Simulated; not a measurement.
# KBr under a change: biaxial strain +1.40 %, plane normal [001], relaxed out of plane

Consider KBr in the rock salt structure (space group Fm-3m, No. 225; a = 6.705 Å). Axes: x, y, z lie along the cube axes.

It is then changed as follows: tensile biaxial strain of 1.40 % in the plane normal to [001], as in epitaxy on a mismatched substrate; the out-of-plane cell vector and the atoms relax.

Calculations: unnamed code, PBE, PAW, cutoff 420 eV, scalar-relativistic without spin-orbit coupling. Γ-centred 9×9×9 mesh, Fermi–Dirac width 0.05 eV.

| quantity | base | changed | shift |
|---|---|---|---|
| shortest interatomic distance | 3.353 Å | 3.337 Å | -0.0152 Å |
| energy relative to the base (free energy F) | 0 meV/atom | +1.4 meV/atom | +1.4 meV/atom |
| band gap | 4.31 eV | 4.25 eV | -0.06 eV |
| gap character | direct at Γ | direct at Γ | – |
| electron mass | 0.39 mₑ (at Γ) | 0.39 mₑ (at Γ) | – |
| out-of-plane strain | – | -0.45 % | – |
| ratio −ε⊥/ε∥ | – | 0.32 | – |
| mean in-plane stress (compression positive) | – | -0.4 GPa | – |

Cost of the whole job for the changed cell (relaxation, final SCF and bands): very roughly 19 core-seconds.

Masses are band curvatures over ±0.01 Å⁻¹ around the edge. Whether these cells are dynamically stable was not tested. Labels are those of the standard path for the cell's own space group.
